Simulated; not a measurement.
## Point defect Sn_Zn+Li_Zn in wurtzite ZnO

Computed with PBE, PAW (plane waves to 420 eV). The supercell holds 96 host sites (3×2×2 repeats of a cell of 8 atoms), with a 2×2×2 shifted k-point sampling for the final energies. Sites at the start: the Zn site; Zn 3.25 Å away. Energies of charged states are corrected for periodic images (point charge plus alignment at distant sites). Dielectric constants: PBE linear response of the host. Host gap at this level: 0.74 eV. These values are not converged in cell size to better than tenths of an eV. The semilocal functional narrows the gap, so deep levels can fall outside it. Each state is the lowest found from its start.

The name describes the start; the neighbours show where the atoms ended.

Charges with a result: +1, 0. Others weren't obtained, and one of them could lie lower, also by skipping a charge.

```tsv
charge	moment (μB)	largest move off a lattice site (Å)	neighbours of the last Li atom of the defect at the end (Å)	image correction with alignment (eV)
+1	not spin-polarised	0.13	O 1.94, O 1.94, O 2.00, O 2.12	0.19
0†	fractional	0.12	O 1.95, O 1.95, O 2.00, O 2.09	0.05 (only the term for the charge's moments)
```

† Not settled in this cell, so no level is given: charge 0: fractional moment, carriers not clearly localised, a correction for the charge's moments that the other states lack, level within 0.1 eV of a band edge or past it.

Flagged in the runs: a host whose relaxation on this sampling wasn't shown to rest, a strain field that reaches the edge of the cell.

All states together cost about 4 core-hours (a rough figure).
